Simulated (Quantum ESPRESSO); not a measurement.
## Worked example: self-consistent single point of AlNi (Cmmm, 2 atoms in the cell) in Quantum ESPRESSO

Method: LDA (PZ), GBRV 1.5 ultrasoft (LDA) pseudopotentials (plane waves; Quantum ESPRESSO).

Input:

```fortran
&CONTROL
    calculation = 'scf'
    prefix = 'run'
    outdir = './work'
    pseudo_dir = './'
    tprnfor = .true.
    tstress = .true.
/
&SYSTEM
    ibrav = 9
    celldm(1) = 7.30522388
    celldm(2) = 1.0074764121
    celldm(3) = 0.7993599185
    nat = 2
    ntyp = 2
    ecutwfc = 50
    ecutrho = 400
    occupations = 'smearing'
    smearing = 'gaussian'
    degauss = 0.0073499
/
&ELECTRONS
    conv_thr = 1.0d-10
/
ATOMIC_SPECIES
Al    26.9815  al_lda_v1.uspp.F.UPF
Ni    58.6934  ni_lda_v1.4.uspp.F.UPF
ATOMIC_POSITIONS {crystal}
Al    0.00000000    0.00000000    0.00000000
Ni   -0.50000000    0.50000000   -0.50000000
K_POINTS {automatic}
7 7 7  0 0 0
```

Log, with long lists cut:

```
     G-vector sticks info
     --------------------
     sticks:   dense  smooth     PW     G-vecs:    dense   smooth      PW
     Sum         857     425    137                21213     7499    1319

     bravais-lattice index     =            9
     lattice parameter (alat)  =       7.3052  a.u.
     unit-cell volume          =     156.9813 (a.u.)^3
     number of atoms/cell      =            2
     number of atomic types    =            2
     number of electrons       =        21.00
     number of Kohn-Sham states=           15
     kinetic-energy cutoff     =      50.0000  Ry
     charge density cutoff     =     400.0000  Ry
     scf convergence threshold =      1.0E-10
     mixing beta               =       0.7000
     number of iterations used =            8  plain     mixing
     Exchange-correlation=  SLA  PZ   NOGX NOGC
                           (   1   1   0   0   0   0   0)

     crystal axes: (cart. coord. in units of alat)
               a(1) = (   0.500000   0.503738   0.000000 )
               a(2) = (  -0.500000   0.503738   0.000000 )
               a(3) = (   0.000000   0.000000   0.799360 )

     reciprocal axes: (cart. coord. in units 2 pi/alat)
               b(1) = (  1.000000  0.992579 -0.000000 )
               b(2) = ( -1.000000  0.992579  0.000000 )
               b(3) = (  0.000000 -0.000000  1.251001 )

     ./al_lda_v1.uspp.F.UPF
     Pseudo is Ultrasoft + core correction, Zval =  3.0
     Using radial grid of  893 points,  3 beta functions with:
     Q(r) pseudized with  8 coefficients,  rinner =    0.900   0.900   0.900
                                                       0.900   0.900

     ./ni_lda_v1.4.uspp.F.UPF
     Pseudo is Ultrasoft + core correction, Zval = 18.0
     Using radial grid of  865 points,  6 beta functions with:
     Q(r) pseudized with 10 coefficients,  rinner =    0.980   0.980   0.980
                                                       0.980   0.980

     atomic species   valence    mass     pseudopotential
     Al                3.00    26.98150     Al( 1.00)
     Ni               18.00    58.69340     Ni( 1.00)

      8 Sym. Ops., with inversion, found

   Cartesian axes

     site n.     atom                  positions (alat units)
         1        Al     tau(   1) = (   0.0000000   0.0000000   0.0000000  )
         2        Ni     tau(   2) = (  -0.5000000   0.0000000  -0.3996800  )

     number of k points=    64  Gaussian smearing, width (Ry)=  0.0073
                       cart. coord. in units 2pi/alat
        k(    1) = (   0.0000000   0.0000000   0.0000000), wk =   0.0058309
        k(    2) = (   0.0000000   0.0000000   0.1787144), wk =   0.0116618
        k(    3) = (   0.0000000   0.0000000   0.3574288), wk =   0.0116618
   [... 61 lines left out ...]

     Dense  grid:    21213 G-vectors     FFT dimensions: (  36,  36,  40)

     Smooth grid:     7499 G-vectors     FFT dimensions: (  24,  24,  27)

     Initial potential from superposition of free atoms

     starting charge      18.9978, renormalised to      21.0000

     Self-consistent Calculation

     iteration #  1     ecut=    50.00 Ry     beta= 0.70
     Davidson diagonalization with overlap
     ethr =  1.00E-02,  avg # of iterations =  5.9

     total energy              =    -314.15324282 Ry
     estimated scf accuracy    <      54.12605191 Ry

     iteration #  2     ecut=    50.00 Ry     beta= 0.70
     Davidson diagonalization with overlap
     ethr =  1.00E-02,  avg # of iterations =  3.4

     total energy              =    -349.71842381 Ry
     estimated scf accuracy    <      77.08749578 Ry

     iteration #  3     ecut=    50.00 Ry     beta= 0.70
     Davidson diagonalization with overlap
     ethr =  1.00E-02,  avg # of iterations =  2.7

     total energy              =    -350.45049702 Ry
     estimated scf accuracy    <      14.08548400 Ry

   [... 21 blocks of this kind left out ...]

     iteration # 25     ecut=    50.00 Ry     beta= 0.70
     Davidson diagonalization with overlap
     ethr =  5.27E-12,  avg # of iterations =  2.2

     total energy              =    -349.94230391 Ry
     estimated scf accuracy    <          5.5E-10 Ry

     iteration # 26     ecut=    50.00 Ry     beta= 0.70
     Davidson diagonalization with overlap
     ethr =  2.64E-12,  avg # of iterations =  2.0

     End of self-consistent calculation

          k = 0.0000 0.0000 0.0000 (   949 PWs)   bands (ev):

   -88.6011 -49.4892 -49.4100 -49.4068   2.5722  10.4884  10.6531  12.2824
    12.3012  12.6190  16.8546  20.9365  20.9810  21.2371  22.7352

          k = 0.0000 0.0000 0.1787 (   941 PWs)   bands (ev):

   -88.6010 -49.4912 -49.4099 -49.4067   2.8997  10.3117  10.7091  12.1896
    12.2098  12.6269  15.1077  21.3457  21.3874  22.6876  23.3959

   [... 62 blocks of this kind left out ...]

     the Fermi energy is    13.9180 ev

!    total energy              =    -349.94230391 Ry
     estimated scf accuracy    <          2.9E-11 Ry
     smearing contrib. (-TS)   =      -0.00031052 Ry
     internal energy E=F+TS    =    -349.94199338 Ry

     The total energy is F=E-TS. E is the sum of the following terms:
     one-electron contribution =    -261.85605512 Ry
     hartree contribution      =     142.02925966 Ry
     xc contribution           =     -39.49646257 Ry
     ewald contribution        =    -190.61873535 Ry

     convergence has been achieved in  26 iterations

     Forces acting on atoms (cartesian axes, Ry/au):

     atom    1 type  1   force =     0.00000000    0.00000000    0.00000000
     atom    2 type  2   force =     0.00000000    0.00000000    0.00000000

     Total force =     0.000000     Total SCF correction =     0.000000

          total   stress  (Ry/bohr**3)                   (kbar)     P=      -30.38
   0.00004702   0.00000000   0.00000000            6.92        0.00        0.00
  -0.00000000  -0.00007152   0.00000000           -0.00      -10.52        0.00
   0.00000000   0.00000000  -0.00059497            0.00        0.00      -87.52

   JOB DONE.
```

The run converged in 26 iterations.

The starting cell comes from a database of computed structures (which also holds hypothetical and non-ambient phases and stackings), without a prior relaxation at this level. Its lattice was rescaled by up to half a per cent. Spin polarisation is off. With a pressure of about -3 GPa the cell is away from its equilibrium volume at this level.

Cost on one core of a shared machine: roughly 50 s.
